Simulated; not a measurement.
Consider ZrO2 in the fluorite structure (space group Fm-3m, No. 225; a = 5.1159 Å). Axes: x, y, z lie along the cube axes.

All numbers come from Kohn–Sham DFT with the PBE functional, run with PAW and 420 eV plane waves, without spin-orbit coupling.

Strains are applied to the cell and any free atomic positions relax; under biaxial strain the out-of-plane vector relaxes too.

One change was made to it. Results:

The band gap decreases by 0.17 eV, from 3.32 eV to 3.15 eV; the smallest direct gap drops by 0.12 eV to 3.63 eV.

**Question.** Which change produced these results?
A. biaxial strain +3.19 %, plane normal [111], relaxed out of plane
B. tensor shear ε_yz = −2.16 %
C. isotropic strain +5.38 %
D. biaxial strain +1.56 %, plane normal [110], relaxed out of plane

**Answer.** D, biaxial strain +1.56 %, plane normal [110], relaxed out of plane. For comparison, the band gap in the other runs: isotropic strain +5.38 % gives 2.86 eV; tensor shear ε_yz = −2.16 % gives 3.31 eV; biaxial strain +3.19 %, plane normal [111], relaxed out of plane gives 3.27 eV.

A biaxial case was relaxed in a doubled cell and then solved in the primitive one. No phonon test of stability was made. This is not the structure that ZrO2 has at room temperature and ambient pressure.
